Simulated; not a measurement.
Related cells compared by their band gap.

Cell A: CsPbI3 (Pnma), 20 atoms in the cell, k-point mesh 4×4×3 on the run's own vectors.
```
CsPbI3
1.0
    0.00000     0.00000     8.72340
    9.11167     0.00000     0.00000
    0.00000    12.66031     0.00000
Pb Cs I
4 4 12
Direct
  0.00000   0.00000   0.00000
  0.50000   0.50000   0.00000
  0.50000   0.50000   0.50000
  0.00000   0.00000   0.50000
  0.02444   0.42853   0.25000
  0.52444   0.07147   0.75000
  0.47556   0.92853   0.25000
  0.97556   0.57147   0.75000
  0.58347   0.51044   0.25000
  0.08347   0.98956   0.75000
  0.91653   0.01044   0.25000
  0.41653   0.48956   0.75000
  0.30149   0.20219   0.04034
  0.80149   0.29781   0.95966
  0.19851   0.70219   0.45966
  0.69851   0.79781   0.54034
  0.69851   0.79781   0.95966
  0.19851   0.70219   0.04034
  0.80149   0.29781   0.54034
  0.30149   0.20219   0.45966
```

Cell B: CsPbI3 (Pnma), 20 atoms in the cell, k-point mesh 7×4×2 on the run's own vectors.
```xyz
20
Lattice="0.0000 -4.8900 0.0000 -10.8494 0.0000 0.0000 0.0000 0.0000 -18.2612" Properties=species:S:1:pos:R:3 pbc="T T T"
Pb    -3.6598    -1.2225   -10.2257
Pb    -1.7649    -3.6675    -1.0950
Pb    -9.0845    -1.2225   -17.1662
Pb    -7.1896    -3.6675    -8.0356
Cs    -4.6071    -3.6675   -15.0990
Cs    -0.8176    -1.2225    -5.9684
Cs   -10.0318    -3.6675   -12.2928
Cs    -6.2423    -1.2225    -3.1622
I     -5.7082    -3.6675   -11.1166
I    -10.5659    -1.2225    -1.9860
I     -0.2835    -3.6675   -16.2753
I     -5.1412    -1.2225    -7.1446
I     -2.2524    -1.2225   -13.0159
I     -3.1723    -3.6675    -3.8853
I     -7.6771    -1.2225   -14.3759
I     -8.5970    -3.6675    -5.2453
I     -1.7811    -3.6675    -9.0937
I     -3.6436    -1.2225   -18.2244
I     -7.2057    -3.6675    -0.0369
I     -9.0683    -1.2225    -9.1675
```

Plane-wave PAW calculations with the program, its default PAW set, cutoff 420 eV, 500 eV for r2SCAN. The structures are at rest with PBE; other levels are single points on them. HSE06 runs on coarser k-point meshes, which give the PBE gaps of the finer ones within 0.03 eV. Neutral cells; Fermi-Dirac smearing of at most 0.05 eV in the solids, energies taken to zero width. The lattices are those relaxed with PBE, so at other levels the solids can be strained, which adds to the spread. Larger cells are relaxed from a start prepared with the learned potential CHGNet, on a coarser mesh till forces fall under 0.03 eV/Å, which some starts already meet. The structures are the rest points that the relaxations reached, not proven lowest. The runs are scalar-relativistic, without spin-orbit coupling. A dispersion term ran beside these levels; it doesn't touch the electrons. Gaps are highest filled to lowest empty Kohn-Sham level on the run's k-point mesh, states of defects and surfaces included; edges off the mesh make the true gap smaller, and under 0.08 eV counts as none.

What does HSE06 give for the band gap of each cell (eV)?


```tsv
cell	HSE06
A	2.38
B	3.29
```

With HSE06 the value of B exceeds that of A by 0.91 eV.

And at the other levels?


| system | PBE | r2SCAN |
|---|---|---|
| A | 1.83 | 2.15 |
| B | 2.54 | 2.91 |

With PBE the value of B exceeds that of A by 0.71 eV. With r2SCAN the value of B exceeds that of A by 0.76 eV.
